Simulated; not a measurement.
Abridged output:

```
Relaxation: its limit of steps is 50 (relax.max_steps)
Pseudopotential: Ir, paw, valence charge 17
Crystal: 1 atoms, lattice volume = 14.193 Å³
Basis set: ecut = 420 eV, 283 PW (Γ), exchange–correlation on 40×40×40 points (8 copies of the dense FFT grid, shifted against one another)
Bands: 13, of which v1, the nominal top of the filled ones, is band 9 counted from 1 (8 counted from 0)
Symmetry: 16 space group operations
k-points: 1800 of 24389
Functional: x = pbe(κ = 0.804, μ = 0.2195149727645171), c = pbe(β = 0.06672455060314922)
SCF iter   1: F=—  HF=-11936.914086 eV  |F-HF|=—  |Δ(HF+E_count)|=         —  Δρ=4.85e-2  dr2=2.41e-1  ethr=3.10e-3  ⟨swp⟩=5.0  Hψ=120620  notcnv=0
SCF iter   2: F=—  HF=-11936.837995 eV  |F-HF|=—  |Δ(HF+E_count)|=   7.61e-2  Δρ=1.62e-2  dr2=7.91e-3  ethr=1.42e-3  ⟨swp⟩=2.7  Hψ=52184  notcnv=0
SCF 1 converged in 6 iterations: F = -11936.836496 eV  dr2 = 1.92e-9
relax step   1: F+E_penalty+E_count = -11936.83649628 eV  Δ(F+E_penalty+E_count) = +0.000e0 eV  max|allowed force component| = 0.000e0 eV/Å  Δτ_max = 0.0000 Å  P = +8.053 GPa  Ω = 14.193 Å³  fix = [a, b, gamma]  reactions: a +10.783, b +10.783 GPa  (6 SCF iters, dr2 threshold 1.00e-7 eV, accepted)
[... steps on the carried basis left out ...]
relax step   4: F+E_penalty+E_count = -11936.83695050 eV  Δ(F+E_penalty+E_count) = -9.288e-7 eV  max|allowed force component| = 0.000e0 eV/Å  Δτ_max = 0.0000 Å  P = +6.474 GPa  Ω = 14.254 Å³  energy of the carried Pulay correction = -3.305e-5 eV  fix = [a, b, gamma]  reactions: a +9.711, b +9.711 GPa  (2 SCF iters, dr2 threshold 7.65e-9 eV, accepted)
Crystal: 1 atoms, lattice volume = 14.254 Å³
SCF iter   1: F=—  HF=-11936.836982 eV  |F-HF|=—  |Δ(HF+E_count)|=         —  Δρ=6.41e-5  dr2=1.63e-8  ethr=9.75e-8  ⟨swp⟩=3.0  Hψ=183109  notcnv=0
SCF iter   2: F=—  HF=-11936.836983 eV  |F-HF|=—  |Δ(HF+E_count)|=   1.10e-6  Δρ=3.19e-5  dr2=3.71e-9  ethr=9.57e-11  ⟨swp⟩=2.3  Hψ=36609  notcnv=0
SCF 5 converged in 5 iterations: F = -11936.836984 eV  dr2 = 2.41e-13
SCF converged after 5 iterations
Free energy (F): -11936.836984 eV
Internal energy: -11936.806875 eV  (E = F + TS)
E sigma→0 (E₀):  -11936.821929 eV
Entropy (-TS):   -0.030108 eV (-30.108 meV/atom)
Fermi energy:    25.542308 eV
--- Forces (eV/Å), atoms counted from 1 ---
  atom   1  Ir     0.00000000     0.00000000     0.00000000
--- Stress (GPa, compression-positive) ---
        9.709032       0.000000       0.000000
        0.000000       9.709032       0.000000
        0.000000       0.000000      -0.003276
  P = ⅓ Tr σ = 6.4716 GPa (64.716 kbar)
--- Relaxed structure (4 steps of the walk, 3 accepted, 1 SCFs on fresh bases) ---
  cell:  # Å, volume = 14.2538 Å³
    - [2.6982549772, 0.0, 0.0]
    - [0.0, 2.6982549772, 0.0]
    - [1.3491274886, -1.3491274886, 1.9577888676466713]
  atoms:
    - { symbol: Ir, position: [0.0, 0.0, 0.0] }
```

What was computed, and what are the main results?

Ir, 1 atom in the cell, with PBE (PAW; 420 eV plane waves; without spin-orbit coupling), earlier PAW set. The last SCF converged to F = -11936.836984 eV, or -11936.8370 eV per atom, at a pressure of 6.47 GPa. The total energy compares only with runs of the same code, potentials and settings.

The cells carry an imposed strain or load. No phonon test of stability was made. The final runs are not spin-polarised. The cell was made from Ir in the fcc (Cu type) structure (space group Fm-3m, No. 225) by this change: biaxial strain −1.43 %, plane normal [001], relaxed out of plane.

Keys are those of the program.
